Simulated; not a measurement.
**GaN, response to strain**

Take GaN in the zinc blende structure (space group F-43m, No. 216; a = 4.549 Å) as the base. Axes: x, y, z lie along the cube axes.

Strains are applied to the cell and any free atomic positions relax; under biaxial strain the out-of-plane vector relaxes too.

Calculations: PBE, without spin-orbit coupling.

Notes on the quantities. pressure: mean of the normal stresses, compression positive; energy relative to the base: free energy F.

| variant | pressure | band gap | energy relative to the base | out-of-plane strain |
|---|---|---|---|---|
| base | 0.0 kbar | 1.54 eV | 0 meV/atom | – |
| biaxial strain −3.00 %, plane normal [001], relaxed out of plane | … | 1.62 eV | +18 meV/atom | +3.00 % |
| biaxial strain −2.50 %, plane normal [001], relaxed out of plane | 45.4 kbar | 1.61 eV | +12 meV/atom | +2.51 % |
| biaxial strain −2.00 %, plane normal [001], relaxed out of plane | 35.7 kbar | 1.60 eV | +7.7 meV/atom | +2.02 % |
| biaxial strain −1.50 %, plane normal [001], relaxed out of plane | 26.3 kbar | 1.59 eV | +4.3 meV/atom | +1.53 % |
| biaxial strain −1.00 %, plane normal [001], relaxed out of plane | 17.2 kbar | 1.57 eV | … | +1.02 % |
| biaxial strain −0.50 %, plane normal [001], relaxed out of plane | 8.5 kbar | 1.56 eV | +0.5 meV/atom | +0.52 % |
| biaxial strain +0.50 %, plane normal [001], relaxed out of plane | -8.1 kbar | 1.48 eV | +0.5 meV/atom | -0.52 % |
| biaxial strain +1.50 %, plane normal [001], relaxed out of plane | -23.6 kbar | … | +4.0 meV/atom | -1.58 % |
| biaxial strain +2.50 %, plane normal [001], relaxed out of plane | -38.1 kbar | … | +11 meV/atom | -2.67 % |

**Question.** Some entries are withheld; estimate them.

**Answer.** 
- biaxial strain −3.00 %, plane normal [001], relaxed out of plane, pressure: 55.4 kbar
- biaxial strain −1.00 %, plane normal [001], relaxed out of plane, energy relative to the base: +1.9 meV/atom
- biaxial strain +1.50 %, plane normal [001], relaxed out of plane, band gap: 1.36 eV
- biaxial strain +2.50 %, plane normal [001], relaxed out of plane, band gap: 1.25 eV

Semilocal Kohn–Sham gaps tend to fall short of experiment. Whether these cells are dynamically stable was not tested. This is not the structure that GaN has at room temperature and ambient pressure.
